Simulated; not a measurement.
## Surface dipole against coverage: Cs on fcc Cu (111)

One Cs atom in each cell of a four-layer slab of fcc Cu (111), started at a threefold hollow (fcc) site; the adatom and the upper two layers relax, with a dipole correction. Δφ is the change of the top face's work function against the clean slab's 4.77 eV. By the Helmholtz relation an adatom's dipole is μ = |Δφ|/(0.377 eV × n) in debye, for n adatoms per nm². In Topping's model neighbouring dipoles depolarise each other, so that 1/μ = (1 + 9α·n^(3/2))/μ0 is a line in x = n^(3/2). The numbers are results of PBE (plane waves to 420 eV, PAW), not measurements. All cells sample the k points of the 1×1 cell's 12×12×1 mesh, with Fermi-Dirac smearing of 0.1 eV (energies taken to zero smearing), without spin polarisation or spin-orbit coupling.

| cell | x (nm⁻³) | 1/μ (1/D) | n (nm⁻²) | Δφ (eV) |
|---|---|---|---|---|
| 4×3 | 1.76 | 0.189 | 1.46 | -2.91 |
| 3×3 | 2.72 | 0.220 | 1.95 | -3.34 |
| 4×2 | 3.24 | 0.254 | 2.19 | -3.25 |
| 3×2 | 4.99 | 0.339 | 2.92 | -3.24 |
| 2×2 | 9.17 | ? | 4.38 | ? |

Taking a straight line for 1/μ over the 4 complete rows: With u = x - 3.2, the rows have u = -1.4400, -0.4800, 0.0400, 1.7900. Means: u -0.022500, 1/μ 0.2505. About the means, the sum of products is 0.26176 and the sum of squares of u is 5.5077; the slope is their ratio. Least squares gives 1/μ = 0.2516 + 0.04753·u. Residuals (row less fit): 0.0058, -0.0088, 0.0005, 0.0023; standard error 0.0076 (degrees of freedom: 2). At x = 0 the line gives 1/μ0 = 0.100, so a lone adatom carries about 10.0 D, its positive end outward; slope over intercept is 9α, which puts α at roughly 53 Å³, a figure limited by the rows' scatter about the line and by the extrapolation to x = 0.

Q: What does the fit predict for 1/μ at x = 9.17, and how far is the calculated value from it?

A: u = 5.9700, so 1/μ = 0.2516 + 0.04753 × 5.9700 = 0.5354 1/D. The calculation gives 0.589 1/D, 0.0536 1/D above the prediction (13.4 % of the range of 1/μ in the table). The row lies outside the fitted rows, so this is an extrapolation.

The model takes a square or triangular net of point dipoles; the 4×2, 3×2 and 4×3 nets are stretched, and dense layers bond among themselves. Only series are tabulated where Δφ keeps its sign and exceeds 0.12 eV, and the fitted rows scatter about the line by under a tenth of the table's range (standard error).

As a change of work function, the prediction is 0.377 × 4.38/0.535 = 3.09 eV in size, against 2.80 eV from the run.

Each row is one calculation, so residuals can be the form's limits or numerical noise.
